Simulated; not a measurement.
The parent structure is SnS2 in the CdI2 type structure (space group P-3m1, No. 164; a = 3.669 Å, c = 5.806 Å; layered, stacked along the Cartesian z axis).

All numbers come from plane-wave PAW DFT at the PBE-D3(BJ) level (unnamed code 420 eV), without spin-orbit coupling.

Before the change:

The volume per atom is 22.57 Å³.

Perturbation: the layers are restacked (one layer a cell, next layer shifted by a/√3 the other way, start R-3m; a/√3 is a third of the long diagonal of a hexagonal layer's cell, and shifts in brackets are in units of the in-plane vectors) and relaxed.

Starting cell:

```xyz
3
Lattice="-3.6694 0.0000 0.0000 -1.8347 -3.1778 0.0000 -1.8347 -1.0593 5.8062" Properties=species:S:1:pos:R:3 pbc="T T T"
S     -1.8347    -1.0593     0.0000
Sn    -5.5041    -3.1778     1.4783
S     -3.6694    -2.1185     2.9565
```

Question: Predict the new layer repeat distance and volume per atom.

Answer: The layer repeat distance comes out as 6.58 Å; the volume per atom goes up by 2.83 Å³ (22.57 Å³ → 25.40 Å³).

In this stacking the S atoms of neighbouring layers sit directly on top of each other, which pushes the layers apart. The R-3m symmetry holds them there, so this is a hypothetical stacking that may slide to another one. No phonon test of stability was made.
